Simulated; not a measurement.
Starting structure for the (110) surface of bcc Ta, one row in 2 of the top plane missing (bottom of the slab: a bare face, its two planes held).

```yaml
crystal:
  lattice:
    - [2.87436, 0.00000, 0.00000]
    - [-1.91624, 5.41995, 0.00000]
    - [0.00000, 0.00000, 28.00000]
  atoms:
    - { symbol: Ta, position: [0.50000, 0.25000, 0.29045] }
    - { symbol: Ta, position: [0.50000, 0.75000, 0.29045] }
    - { symbol: Ta, position: [0.00000, 0.50000, 0.37427] }
    - { symbol: Ta, position: [0.00000, 0.00000, 0.37427] }
    - { symbol: Ta, position: [0.50000, 0.75000, 0.45809] }
    - { symbol: Ta, position: [0.50000, 0.25000, 0.45809] }
    - { symbol: Ta, position: [0.00000, 0.00000, 0.54191] }
    - { symbol: Ta, position: [0.00000, 0.50000, 0.54191] }
    - { symbol: Ta, position: [0.50000, 0.25000, 0.62573] }
    - { symbol: Ta, position: [0.50000, 0.75000, 0.62573] }
    - { symbol: Ta, position: [0.00000, 0.00000, 0.70955] }
```

Computed with PBE (plane waves to 420 eV, PAW).

Model: 11-atom slab, 11.7 Å thick at the start, 14x7x1 mesh, Fermi-Dirac 0.1 eV, dipole correction, 4 atoms held, the rest relaxed; symmetry of the start imposed; no spin, no spin-orbit, no U. Held atoms (counted from 1): 1, 2, 3, 4.

Problem. Which atoms move most when this structure relaxes, how far, and what energy is gained?

Solution. the energy falls by 0.43 eV. In PBE it lies 0.03 eV a 1x1 cell over the lowest computed structure of the same composition (a cell of two sites (a+b, b-a), one Ta site of the top plane empty). Moves over a fifth of the largest (Å, atoms counted from 1):

| atom | Δx | Δy | Δz |
|---|---|---|---|
| Ta11 | 0.00 | 0.00 | -0.36 |
| Ta9 | 0.11 | 0.02 | -0.01 |
| Ta10 | -0.11 | -0.02 | -0.01 |

Path of the relaxation:

| step | E − E_final (eV) | largest force component (eV/Å) |
|---|---|---|
| 1 | 0.435 | 1.989 |
| 2 | 0.062 | 0.527 |
| 3 | 0.017 | 0.334 |
| 4 | 0.008 | 0.181 |
| 5 | 0.001 | 0.068 |
| 6 | 0.000 | 0.006 |
| 7 | 0.000 | 0.006 |
